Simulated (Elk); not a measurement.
Elk run on AgGaSe2 (I-42d, 8 atoms in the cell): self-consistent single point.

Level of theory: PBE, all-electron FP-LAPW, Elk's shipped species files, default APW+lo basis in Elk 10.2.4.

The change in words: lattice scaled by 0.98. Reference geometry:
```
CELL_PARAMETERS angstrom
     -2.95127     2.95127     5.36058
      2.95127    -2.95127     5.36058
      2.95127     2.95127    -5.36058
ATOMIC_POSITIONS crystal
  Ga 0.50000 0.50000 0.00000
  Ga 0.25000 0.75000 0.50000
  Ag 0.00000 0.00000 0.00000
  Ag 0.75000 0.25000 0.50000
  Se 0.87500 0.83500 0.46000
  Se 0.16500 0.62500 0.04000
  Se 0.37500 0.41500 0.54000
  Se 0.58500 0.12500 0.96000
```

Reference input (self-consistent single point, DFT, PBE, all-electron FP-LAPW, Elk's shipped species files, default APW+lo basis): xctype = 20; rgkmax = 7; stype = 3; swidth = 0.000734986 Ha; ngridk = 3 3 3; rmtscf = 0.87. This run's input differs from it in these lines:

```diff
@@ -19,5 +19,5 @@
 avec
-   -5.5770976890    5.5770976890   10.1300205102
-    5.5770976890   -5.5770976890   10.1300205102
-    5.5770976890    5.5770976890  -10.1300205102
+   -5.4655566045    5.4655566045    9.9274191930
+    5.4655566045   -5.4655566045    9.9274191930
+    5.4655566045    5.4655566045   -9.9274191930
```

Output (repeated stretches shortened):

```
│ Self-consistent loop started │
│ Loop number : 1 │
 total energy                :     -24253.6307965
│ Loop number : 2 │
 total energy                :     -24254.0912285
RMS change in Kohn-Sham potential (target) :   0.1788584774     (  0.1000000000E-05)
Absolute change in total energy (target)   :   0.4604319737     (  0.1000000000E-03)
│ Loop number : 3 │
 total energy                :     -24253.8485560
RMS change in Kohn-Sham potential (target) :   0.1757729522     (  0.1000000000E-05)
Absolute change in total energy (target)   :   0.1275645513     (  0.1000000000E-03)
│ Loop number : 4 │
   [... lines left out ...]
Absolute change in total energy (target)   :   0.9488872674E-03 (  0.1000000000E-03)
│ Loop number : 14 │
 total energy                :     -24244.4676869
RMS change in Kohn-Sham potential (target) :   0.6586513971E-06 (  0.1000000000E-05)
Absolute change in total energy (target)   :   0.2395631418E-03 (  0.1000000000E-03)
│ Loop number : 15 │
 total energy                :     -24244.4676585
RMS change in Kohn-Sham potential (target) :   0.1629420504E-06 (  0.1000000000E-05)
Absolute change in total energy (target)   :   0.8836972484E-04 (  0.1000000000E-03)
Convergence targets achieved

│ Loop number : 16 │

Energies :
 Fermi                       :     0.213844284966
 total energy                :     -24244.4676520

Density of states at Fermi energy :   0.1395300955E-06
 (states/Hartree/unit cell)

Estimated indirect band gap :   0.3304594063E-01
 from k-point      1 to k-point      1
Estimated direct band gap   :   0.3304594063E-01
 at k-point      1

Charges :
 core                        :    164.0000000
 valence                     :    128.0000000
 interstitial                :    16.94475773
 muffin-tins (core leakage)
  species :    1 (Ga)
   atom    1                 :    29.10992487     (  0.3938840972E-02)
   atom    2                 :    29.10992487     (  0.3938840972E-02)
  species :    2 (Ag)
   atom    1                 :    45.17664363     (  0.4120052211E-07)
   [... lines left out ...]
   atom    2                 :    31.62052632     (  0.4519132592E-03)
   atom    3                 :    31.62052632     (  0.4519132592E-03)
   atom    4                 :    31.62052632     (  0.4519132592E-03)
 total in muffin-tins        :    275.0552423
 total calculated charge     :    291.9555629
 total charge                :    292.0000000
 error                       :   0.4443708092E-01

│ Self-consistent loop stopped │
```

The run converged in 16 iterations. The count includes the last loop, which Elk runs after its targets are met. Against the reference run the free energy goes up by 78.4 meV/atom and the gap on the mesh goes from 0.669 to 0.899 eV.

The starting cell has typed, rounded lattice constants, without a prior relaxation at this level. Its lattice was rescaled by a random factor within 2.5 % of one. For this run, on top of that: lattice scaled by 0.98. Values depend on the basis (sphere radii, cutoffs, local orbitals), which need not be converged.
